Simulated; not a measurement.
Electronic density of states of amorphous In24O37Cu2, density 6.51 g/cm³, on a 2×2×2 Γ-centred mesh with a Gaussian width of 0.1 eV; energies count from the Fermi level. Cell and mesh are small, so fine structure isn't converged. Calculation: PBE, scalar-relativistic without spin-orbit coupling (plane waves to 420 eV, PAW). Sampling: a 2×2×2 Γ-centred mesh; Fermi-Dirac width 0.02 eV; no spin polarisation. The lowest conduction band is steep and dips below the Fermi level at the zone centre; on this coarse mesh it shows as separate peaks near and above the Fermi level. A nearly flat level also lies close to the Fermi level at every k-point of the mesh and gives much of the peak there. The levels at the Fermi energy are partly filled. A closed spacing in one fast-quenched cell at PBE doesn't show the material to be a metal.

It comes from a melt-quench run on a machine-learned potential (CHGNet), relaxed afterwards by DFT. O atoms were pushed apart under 1.9 Å during the dynamics, to hinder bonds among them. The hot cell started wider than the set density and was brought back towards it in steps. It is the lowest in DFT energy of 2 quenches. It is a model cell: composition and starting density were chosen by hand, and all elements were melted together. No dispersion term was used. Its density started from a set value of 6.51 and ended at 6.51 g/cm³. The simulated quench (nominally 280 K/ps over its main leg) is rapid and tends to freeze in more defects than a deposited or slowly cooled glass has. Values belong to this one cell and scatter from quench to quench. The volume was held where the preparation left it and the shape relaxed, at a PBE pressure of 0.8 GPa. Stress components on the final sampling reach 0.9 GPa. On a 2×2×2 Γ-centred mesh force components of up to 0.73 eV/Å stay, since the relaxation ran on the zone centre alone.

(E - EF (eV), states/(eV atom)): (-12.00, 0.00); (-11.90, 0.00); (-11.80, 0.00); (-11.70, 0.00); (-11.60, 0.00); (-11.50, 0.00); (-11.40, 0.00); (-11.30, 0.00); (-11.20, 0.00); (-11.10, 0.00); (-11.00, 0.00); (-10.90, 0.00); (-10.80, 0.00); (-10.70, 0.00); (-10.60, 0.00); (-10.50, 0.00); (-10.40, 0.00); (-10.30, 0.00); (-10.20, 0.00); (-10.10, 0.00); (-10.00, 0.00); (-9.90, 0.00); (-9.80, 0.00); (-9.70, 0.00); (-9.60, 0.00); (-9.50, 0.00); (-9.40, 0.00); (-9.30, 0.00); (-9.20, 0.00); (-9.10, 0.00); (-9.00, 0.00); (-8.90, 0.00); (-8.80, 0.00); (-8.70, 0.00); (-8.60, 0.00); (-8.50, 0.00); (-8.40, 0.00); (-8.30, 0.00); (-8.20, 0.00); (-8.10, 0.00); (-8.00, 0.00); (-7.90, 0.00); (-7.80, 0.00); (-7.70, 0.00); (-7.60, 0.00); (-7.50, 0.02); (-7.40, 0.16); (-7.30, 0.36); (-7.20, 0.36); (-7.10, 0.37); (-7.00, 0.46); (-6.90, 0.40); (-6.80, 0.42); (-6.70, 0.49); (-6.60, 0.51); (-6.50, 0.49); (-6.40, 0.46); (-6.30, 0.43); (-6.20, 0.41); (-6.10, 0.42); (-6.00, 0.37); (-5.90, 0.27); (-5.80, 0.31); (-5.70, 0.32); (-5.60, 0.33); (-5.50, 0.44); (-5.40, 0.54); (-5.30, 0.58); (-5.20, 0.60); (-5.10, 0.59); (-5.00, 0.60); (-4.90, 0.65); (-4.80, 0.68); (-4.70, 0.62); (-4.60, 0.60); (-4.50, 0.64); (-4.40, 0.67); (-4.30, 0.65); (-4.20, 0.66); (-4.10, 0.71); (-4.00, 0.72); (-3.90, 0.74); (-3.80, 0.77); (-3.70, 0.77); (-3.60, 0.83); (-3.50, 0.88); (-3.40, 0.90); (-3.30, 0.85); (-3.20, 0.87); (-3.10, 0.88); (-3.00, 0.91); (-2.90, 0.93); (-2.80, 0.93); (-2.70, 0.94); (-2.60, 0.99); (-2.50, 1.04); (-2.40, 1.00); (-2.30, 1.03); (-2.20, 0.99); (-2.10, 0.70); (-2.00, 0.57); (-1.90, 0.64); (-1.80, 0.53); (-1.70, 0.37); (-1.60, 0.27); (-1.50, 0.27); (-1.40, 0.30); (-1.30, 0.24); (-1.20, 0.11); (-1.10, 0.14); (-1.00, 0.13); (-0.90, 0.16); (-0.80, 0.13); (-0.70, 0.02); (-0.60, 0.00); (-0.50, 0.00); (-0.40, 0.00); (-0.30, 0.01); (-0.20, 0.06); (-0.10, 0.13); (0.00, 0.16); (0.10, 0.12); (0.20, 0.06); (0.30, 0.01); (0.40, 0.02); (0.50, 0.06); (0.60, 0.10); (0.70, 0.12); (0.80, 0.13); (0.90, 0.08); (1.00, 0.04); (1.10, 0.02); (1.20, 0.05); (1.30, 0.08); (1.40, 0.09); (1.50, 0.08); (1.60, 0.14); (1.70, 0.19); (1.80, 0.17); (1.90, 0.16); (2.00, 0.21); (2.10, 0.22); (2.20, 0.23); (2.30, 0.24); (2.40, 0.26); (2.50, 0.30); (2.60, 0.29); (2.70, 0.24); (2.80, 0.24); (2.90, 0.29); (3.00, 0.34); (3.10, 0.31); (3.20, 0.35); (3.30, 0.36); (3.40, 0.32); (3.50, 0.31); (3.60, 0.36); (3.70, 0.35); (3.80, 0.29); (3.90, 0.19); (4.00, 0.13); (4.10, 0.11); (4.20, 0.13); (4.30, 0.18); (4.40, 0.20); (4.50, 0.24); (4.60, 0.27); (4.70, 0.35); (4.80, 0.37); (4.90, 0.37); (5.00, 0.35); (5.10, 0.29); (5.20, 0.23); (5.30, 0.23); (5.40, 0.33); (5.50, 0.35); (5.60, 0.33); (5.70, 0.29); (5.80, 0.31); (5.90, 0.32); (6.00, 0.33); (6.10, 0.27); (6.20, 0.26)
